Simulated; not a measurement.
**P (model structure, started from the lonsdaleite type, P6₃/mmc, No. 194, 4 atoms in the cell): smallest direct gap on the k points sampled by level of theory**

No measured value is used here. On relaxation the four-coordinate lonsdaleite network came apart into separate buckled honeycomb layers, like those of blue phosphorus, with three bonds per atom.

```csv
level (code),value (eV),cell (Å³/atom)
PBEsol,1.73,26.00
r²SCAN,1.95,26.57
r²SCAN+rVV10,(withheld),24.61
G0W0@PBEsol,2.71,25.86
```

Problem. What belongs in the gaps?

Solution. 
- r²SCAN+rVV10, value (eV): 1.70

At these levels the smallest gap is indirect and lower: PBEsol 1.40, r²SCAN 1.61, r²SCAN+rVV10 1.26, G0W0@PBEsol 2.34 eV. Computed values are for a static lattice.  G0W0@PBEsol: the correction to the complete basis was taken at k points off the band edges. Values are at the level's own relaxed cell; G0W0@PBEsol at a separately relaxed PBEsol cell, slightly smaller than that of the PBEsol row. Cutoffs differ between the levels. The program's density-functional and Hartree–Fock values are scalar-relativistic unless marked +SOC, with PAW data made under PBE.

A model structure was made by putting elements into a prototype or built by hand; it is no filed structure, need not be a known phase, and can be a saddle point held by its symmetry.
